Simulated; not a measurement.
Antifluorite Na₂O was calculated with B3LYP (VWN-RPA form) (plane waves, PAW).

Numerical settings: plane-wave cutoff 460 eV, 8×8×8 k mesh, Fermi–Dirac smearing 0.01 eV, scalar-relativistic PAW data made under PBE.

Computed at the level's own relaxed cell.

Predict the pressure derivative B′ of the bulk modulus, band gap, equilibrium volume per atom, bulk modulus B0 and equilibrium lattice constant a.


* **pressure derivative B′ of the bulk modulus**: 4.4
* **band gap**: 3.86 eV (on the SCF k mesh) (direct)
* **equilibrium volume per atom**: 14.08 Å³/atom
* **bulk modulus B0**: 50.9 GPa
* **equilibrium lattice constant a**: 5.529 Å

Measured, for comparison: equilibrium volume per atom 14.25 Å³/atom, lattice constant a 5.55 Å (room temperature, not corrected to a static lattice; as tabulated in Shukla et al. (1998), arXiv:cond-mat/9803380). Computed (rounded) less measured: equilibrium volume per atom -1.2 %, lattice constant a -0.4 %. A static lattice is as a rule a little smaller and stiffer than an uncorrected measurement, which narrows the difference in the equilibrium volume per atom, lattice constant a and would widen misses of the other sign.

Computed values are for the static lattice.
